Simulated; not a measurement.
The reference is SnSe2 in the CdI2 type structure (space group P-3m1, No. 164; a = 3.794 Å, c = 5.742 Å; layered, stacked along the Cartesian z axis).

Computed with PBEsol-D3(BJ), no spin-orbit coupling, earlier PAW set.

One change was made to it. Results:

| quantity | base | after |
|---|---|---|
| lattice parameter a | 3.794 Å | 3.886 Å |
| c/a ratio | 1.514 | 1.445 |

Problem. Which of these changes matches the shifts?
(A) Se → As
(B) Sn → Te
(C) Sn → Hg

Solution. B, Sn → Te. For comparison, the lattice parameter a in the other runs: Se → As gives 3.900 Å; Sn → Hg gives 3.953 Å.

Whether these cells are dynamically stable was not tested. As relaxed here, TeSe2, SnAs2 and HgSe2 are hypothetical phases, not in the database extracts checked. The final runs are not spin-polarised. SnAs2 and HgSe2 changed shape or symmetry markedly on relaxing and may have left the parent's structure type.
